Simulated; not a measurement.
## GaSb, response to strain

Base system: GaSb in the zinc blende structure (space group F-43m, No. 216; a = 6.049 Å). Axes: x, y, z lie along the cube axes.

Strains are applied to the cell and any free atomic positions relax; under biaxial strain the out-of-plane vector relaxes too.

Level of theory: LDA, no spin-orbit coupling.

```tsv
biaxial strain, plane normal [001], relaxed out of plane (%)	out-of-plane strain (%)
-3	2.73
-2.5	2.28
-2	1.82
-1.5	1.37
-1	0.92
-0.5	?
0	0.00
```

**Question.** Fit ε⊥ = −νε + γε² (strains in %) to the rows shown and predict the withheld row.

**Answer.** Least squares on the printed values gives ν = 0.92 (the biaxial Poisson response) and γ = -0.003 (largest residual 0.01 %); this predicts 0.46 %, and the run gives 0.46 %, in agreement.

No phonon test of stability was made.
